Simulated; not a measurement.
A periodic model of amorphous silicon oxynitride (Si45O18N48):

```
N16O6Si15
1.0
   11.09883     0.00000     0.00000
    0.00000    11.09883     0.00000
    0.00000     0.00000    11.09883
Si O N
45 18 48
Direct
  0.10752   0.02261   0.56386
  0.69833   0.72401   0.82518
  0.27049   0.66036   0.60796
  0.43057   0.30049   0.50695
  0.90483   0.84617   0.91542
  0.15954   0.33518   0.02894
  0.90791   0.01888   0.27337
  0.21744   0.31588   0.35404
  0.45102   0.84692   0.52692
  0.24611   0.47230   0.81743
  0.36971   0.88918   0.87116
  0.17908   0.11246   0.19295
  0.45691   0.36187   0.97918
  0.40521   0.07166   0.64364
  0.38404   0.52935   0.40778
  0.39735   0.96374   0.15261
  0.19694   0.56755   0.07486
  0.47010   0.22633   0.23344
  0.02060   0.82825   0.41319
  0.70304   0.52710   0.70227
  0.39409   0.68883   0.20710
  0.74771   0.09689   0.05207
  0.19276   0.61526   0.33751
  0.05057   0.28155   0.80075
  0.50039   0.07666   0.91838
  0.77842   0.48983   0.24023
  0.14622   0.72876   0.83872
  0.99602   0.60160   0.47514
  0.78817   0.44608   0.45316
  0.79635   0.27590   0.66439
  0.50634   0.64592   0.96347
  0.19213   0.24621   0.61191
  0.01551   0.78742   0.66688
  0.81434   0.30010   0.06248
  0.71418   0.01184   0.80221
  0.09575   0.98044   0.82276
  0.64148   0.07387   0.25703
  0.57902   0.25082   0.74562
  0.01708   0.11649   0.98218
  0.71244   0.51077   0.95973
  0.58265   0.83564   0.31136
  0.00005   0.41422   0.25309
  0.44846   0.66730   0.73459
  0.73137   0.72184   0.09536
  0.96225   0.22842   0.45002
  0.24947   0.10030   0.64677
  0.44878   0.32545   0.12095
  0.85222   0.79023   0.04198
  0.25392   0.98532   0.17596
  0.05204   0.35897   0.92704
  0.91516   0.29504   0.74699
  0.77651   0.53612   0.57461
  0.77619   0.38100   0.94738
  0.54747   0.77487   0.44314
  0.48124   0.25241   0.38060
  0.03658   0.05812   0.21139
  0.91506   0.88145   0.32229
  0.63295   0.96618   0.35826
  0.89201   0.11493   0.38595
  0.42992   0.62723   0.08169
  0.45903   0.44865   0.50534
  0.46130   0.59790   0.30246
  0.68321   0.76972   0.22584
  0.17037   0.35248   0.72693
  0.29362   0.65080   0.45628
  0.27861   0.21446   0.25605
  0.33800   0.55277   0.71544
  0.63612   0.72963   0.97093
  0.67242   0.37046   0.70540
  0.60113   0.65249   0.71687
  0.38728   0.76386   0.63423
  0.24056   0.66239   0.18971
  0.27725   0.28836   0.49688
  0.99651   0.96417   0.94732
  0.87434   0.37564   0.17717
  0.99145   0.75731   0.82507
  0.43369   0.99035   0.52227
  0.71001   0.14441   0.72050
  0.50444   0.23644   0.88783
  0.06425   0.68941   0.35428
  0.08427   0.13589   0.83827
  0.25597   0.46638   0.34007
  0.14627   0.70000   0.68399
  0.18559   0.59938   0.92017
  0.47061   0.21923   0.63597
  0.74593   0.56907   0.10612
  0.42357   0.73907   0.86925
  0.05834   0.30715   0.35022
  0.84266   0.30885   0.51721
  0.21472   0.87503   0.85834
  0.44889   0.00578   0.78225
  0.68028   0.46484   0.35050
  0.13404   0.18733   0.06386
  0.87607   0.17084   0.00150
  0.90902   0.51370   0.34859
  0.29663   0.39635   0.95360
  0.54862   0.49204   0.93968
  0.12238   0.93614   0.44599
  0.77637   0.02302   0.18327
  0.49317   0.07363   0.19709
  0.68242   0.22923   0.10796
  0.77566   0.86678   0.80602
  0.64018   0.23093   0.23425
  0.04476   0.94342   0.68150
  0.65428   0.03742   0.94026
  0.44753   0.83276   0.22629
  0.41432   0.97154   0.99728
  0.06172   0.17466   0.55960
  0.11625   0.44811   0.13462
  0.94682   0.75138   0.53546
  0.77572   0.58475   0.83304
```

Methods: PBE, scalar-relativistic without spin-orbit coupling; r2SCAN, scalar-relativistic without spin-orbit coupling. Neutral PBE cell, which sets geometry, pressure and energy: sampling: a 2×2×2 Γ-centred mesh; Fermi-Dirac width 0.02 eV; no spin polarisation.

A CHGNet melt-quench gave the starting glass, which DFT then relaxed. O and N atoms were pushed apart during the dynamics, to hinder bonds among them. The hot cell started wider than the set density and was brought back towards it in steps. It is the lowest in DFT energy of 2 quenches. It is a model cell: composition and starting density were chosen by hand, and all elements were melted together. No dispersion term was used. Cooling ran many orders faster than in experiment, which tends to leave more defects and strain. One small periodic cell is one sample of the glass; other quenches scatter about these values. The volume was free in the relaxation, at fixed shape.

Problem. Give the pressure and the spacing of the highest filled and lowest empty levels.

Solution. 
| Item | Result |
|---|---|
| Pressure on a 2×2×2 Γ-centred mesh | 0.03 GPa |
| Largest force and stress component on that mesh (the relaxation ran on the zone centre alone) | 0.08 eV/Å and 2.3 GPa |
| Gap between localised states on a 2×2×2 Γ-centred mesh (PBE) | 0.84 eV |
| Gap between localised states at the zone centre (PBE) | 0.93 eV |
| Gap between localised states at the zone centre (r2SCAN) | 1.18 eV |
| Distance between the nearest levels spread over more than a fifth of the atoms or a third of the atoms of their main element (six at least) (PBE, zone centre) | 3.57 eV |

Problem. At PBE and the zone centre, how localised are the states just below and above the Fermi level (participation number: the atoms over which a state spreads)?

Solution. The highest filled state is spread over 5.2 atoms' worth, largest on Si28, with weights by element (charge in smoothed Voronoi cells) Si 0.51, N 0.45, O 0.04. The lowest empty state is spread over 5.2 atoms' worth, largest on Si35, with weights by element (charge in smoothed Voronoi cells) Si 0.56, N 0.41, O 0.03.

At PBE the levels at both edges of the gap are localised (band-tail or defect states), and the nearest spread-out levels lie 3.6 eV apart at the zone centre.

Bonds are counted up to Si-Si 2.60 Å, Si-O 2.16 Å, Si-N 2.22 Å, O-O 1.58 Å, O-N 1.64 Å, N-N 1.70 Å. Two cations that share two anions don't count as bonded, nor two that share one unless they lie closer than Si-Si 2.38 Å.

Added carriers, by PBE, scalar-relativistic without spin-orbit coupling on the zone centre alone. Charged cells keep the cell fixed and stand in a uniform background, with no image correction, at a width of 0.01 eV; where the count is odd the moment is locked at 1 μB, unless the neutral cell bore moments. Each starts from the undistorted neutral geometry alone. PBE's self-interaction favours spread-out carriers, so it can miss traps that a hybrid finds.

Problem. What happens at PBE when the cell takes an extra electron and the atoms relax?

Solution. Relaxation lowers the charged cell by 0.99 eV. The largest moves are Si35 0.33 Å, N91 0.16 Å, N102 0.12 Å, Si9 0.12 Å. The highest filled level then spreads over 4.4 atoms' worth, most on Si28 (weight 0.45), the atom that already led the highest filled state of the neutral cell. The added electron itself most likely sits around Si35, which led the lowest empty state and moves the most. No bond crosses its cut-off with a change of over 0.15 Å. Made neutral again at that geometry, the cell lies +0.53 eV from the neutral start (a closed shell was imposed there, with levels 0.10 eV apart, so this is an upper bound).

Problem. What happens at PBE when the cell takes a hole and the atoms relax?

Solution. Relaxation lowers the charged cell by 0.60 eV. The largest moves are Si28 0.30 Å, Si17 0.18 Å, N96 0.17 Å, Si19 0.09 Å. The level that was emptied spreads over 9.9 atoms' worth, most on Si28 (weight 0.28): a partly localised carrier. No bond crosses its cut-off with a change of over 0.15 Å. Made neutral again at that geometry, the cell lies +0.55 eV from the neutral start (a closed shell was imposed there, with levels 0.30 eV apart, so this is an upper bound).

A PBE run started with 1 μB on atoms that lack a bond or may hold spare charge lost its moments; other starts weren't tried.
